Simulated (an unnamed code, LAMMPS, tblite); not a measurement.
Ladder of methods for the bulk modulus of antifluorite Li2O

Reference value: 89 GPa (measured, low temperature, extrapolated to 0 K; zero-point effect not removed; as tabulated in Shukla et al. (1998), arXiv:cond-mat/9803380).

Put these levels in order of the bulk modulus that they give for antifluorite Li2O, smallest first: GFN2-xTB (tblite), HSE06 (unnamed code), LDA (unnamed code), PBE (unnamed code), ionic model binks1994 (shell model, LAMMPS).

GFN2-xTB (38.7 GPa), PBE (79.4 GPa), HSE06 (88.4 GPa), LDA (94.0 GPa), ionic model binks1994 (139 GPa)

Unless a cell is named, each level is at its own relaxed cell (ionic model binks1994 8.21, GFN2-xTB 10.05, LDA 7.56, PBE 8.25, HSE06 7.94 Å³/atom).

Differences against the reference: ionic model binks1994 +56 %, GFN2-xTB -57 %, LDA +5.6 %, PBE -10.8 %, HSE06 -0.7 %.

The reference is extrapolated to 0 K but still includes the zero-point effect, while the calculations are for a static lattice, so the differences are not the levels' errors alone.  GFN2-xTB: the method was fitted mainly to molecules. GFN2-xTB: the run uses a supercell at the zone centre in place of a k mesh. Each level is taken at its own relaxed cell. Cutoffs and k meshes differ between the levels. The unnamed code's density-functional and Hartree–Fock values are scalar-relativistic unless marked +SOC, with PAW data made under PBE.

Empirical potentials (ionic model binks1994) are fitted to chosen data, which need not cover the solid at hand: agreement can be built in, and what lay outside the fit can be far off.

Differences are worked out from the printed values.
